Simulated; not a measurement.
We look at the strain energy of SiO2, cell A over cell B. The value is E(A) − E(B), in meV per atom.

A: SiO2 (P4₁2₁2), 12 atoms in the cell, strained: lattice held at the given values, k-point mesh 6×6×4 on the run's own vectors.
```
CELL_PARAMETERS angstrom
      4.99265     0.00000     0.00000
      0.00000     4.99265     0.00000
      0.00000     0.00000     7.28063
ATOMIC_POSITIONS crystal
  Si 0.70407 0.70407 0.50000
  Si 0.79593 0.20407 0.75000
  Si 0.29593 0.29593 0.00000
  Si 0.20407 0.79593 0.25000
  O  0.90017 0.75935 0.32584
  O  0.74065 0.40017 0.57584
  O  0.09983 0.24065 0.82584
  O  0.25935 0.59983 0.07584
  O  0.40017 0.74065 0.42416
  O  0.24065 0.09983 0.17416
  O  0.59983 0.25935 0.92416
  O  0.75935 0.90017 0.67416
```

B: SiO2 (P4₁2₁2), 12 atoms in the cell, strained: lattice held at the given values, k-point mesh 6×6×4 on the run's own vectors.
```
O2Si
1.0
    4.99265     0.00000     0.00000
    0.00000     4.99265     0.00000
    0.00000     0.00000     6.93393
Si O
4 8
Direct
  0.69606   0.69606   0.50000
  0.80394   0.19606   0.75000
  0.30394   0.30394   0.00000
  0.19606   0.80394   0.25000
  0.88633   0.76287   0.31587
  0.73713   0.38633   0.56587
  0.11367   0.23713   0.81587
  0.26287   0.61367   0.06587
  0.38633   0.73713   0.43413
  0.23713   0.11367   0.18413
  0.61367   0.26287   0.93413
  0.76287   0.88633   0.68413
```

Computed with an electronic-structure code (plane waves, PAW), its PAW set soft_1, cutoff 420 eV, 500 eV for r2SCAN. The structures are at rest with PBE, within the held lattices; other levels are single points on them. HSE06 runs on coarser k-point meshes, mended by the PBE difference between the two meshes. Neutral cells; Fermi-Dirac smearing of at most 0.05 eV in the solids, energies taken to zero width. The lattices are those relaxed with PBE or held as stated, so at other levels the solids can be strained, which adds to the spread. A dispersion term (D3(BJ), or D4 for r2SCAN) was computed beside these levels and is taken off wherever the name lacks it. Static lattices, no vibrational contributions. Cells are local rest points, mostly with their start's symmetry.

**Question.** Estimate the value that PBE returns for this input.

**Answer.** 1 meV/atom for A less B, too close to call.

**Question.** List the value at the remaining levels and say how far they part.

**Answer.** 
```tsv
Level	value (meV/atom)	less PBE
r2SCAN	6	5
HSE06	2	1
```

The levels span 5 meV/atom, from PBE (1) to r2SCAN (6).

The program is a first-principles code.
